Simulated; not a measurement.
Take KI in the rock salt structure (space group Fm-3m, No. 225; a = 7.182 Å) as the base. Axes: x, y, z lie along the cube axes.

Computed with PBE (PAW, scalar-relativistic without spin-orbit coupling).

Base values:

The shortest interatomic distance is 3.591 Å. The valence-band top at Γ is 0.00, 0.00, 0.00 eV and the valley order is Γ 3.86 eV; X along ⟨100⟩ 5.02 eV.

Modification: compressive biaxial strain of 0.83 % in the plane normal to [111], as in epitaxy on a mismatched substrate; the out-of-plane cell vector and the atoms relax.

### Question
Estimate the effect on the shortest interatomic distance.

### Answer
The shortest interatomic distance falls by 0.0096 Å, from 3.591 Å to 3.582 Å.

### Question
Estimate the effect on the valence-band top at Γ.

### Answer
The valence-band top at Γ (three highest levels, from the VBM) changes from 0.00, 0.00, 0.00 eV to 0.00, 0.00, -0.04 eV.

### Question
Predict the new energy relative to the base.

### Answer
The energy increases by 0.3 meV/atom.

### Question
How does this affect the valley order?

### Answer
The valley order (the lowest conduction-band minima on the path, energy above the VBM, named in the base's zone) goes from Γ 3.86 eV; X along ⟨100⟩ 5.02 eV to Γ 3.86 eV; X along [010] 4.99 eV.

With I present, leaving out spin-orbit coupling can change the band edges. The levels and masses belong to the bands next to the band gap. No phonon test of stability was made.
